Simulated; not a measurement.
A computed series for InAgTe2: response to strain

The parent structure is InAgTe$_{2}$ in the chalcopyrite structure (space group I-42d, No. 122).

```
InAgTe2
1.0
   -3.28433     3.28433     6.49971
    3.28433    -3.28433     6.49971
    3.28433     3.28433    -6.49971
In Te Ag
2 4 2
Direct
  0.50000   0.50000   0.00000
  0.25000   0.75000   0.50000
  0.37500   0.36941   0.49441
  0.63059   0.12500   0.00559
  0.87500   0.88059   0.50559
  0.11941   0.62500   0.99441
  0.00000   0.00000   0.00000
  0.75000   0.25000   0.50000
```

Cartesian axes are those of the cell as printed.

Strains are applied to the cell and any free atomic positions relax.

Computed with plane-wave PAW DFT at the PBE level (unnamed code 420 eV), without spin-orbit coupling.

Notes on the quantities. pressure: mean of the normal stresses, compression positive; energy relative to the base: free energy F.

| variant | pressure | volume per atom | energy relative to the base |
|---|---|---|---|
| base | 0.0 GPa | 35.06 Å³ | 0 meV/atom |
| uniaxial strain ε_xx = +0.75 % | -0.3 GPa | 35.32 Å³ | +0.3 meV/atom |
| uniaxial strain ε_xx = +1.50 % | -0.5 GPa | 35.58 Å³ | +1.1 meV/atom |
| uniaxial strain ε_xx = +2.25 % | -0.8 GPa | 35.84 Å³ | +2.6 meV/atom |
| uniaxial strain ε_xx = +3.00 % | -1.0 GPa | 36.11 Å³ | +4.5 meV/atom |

Whether these cells are dynamically stable was not tested. The final runs are not spin-polarised.
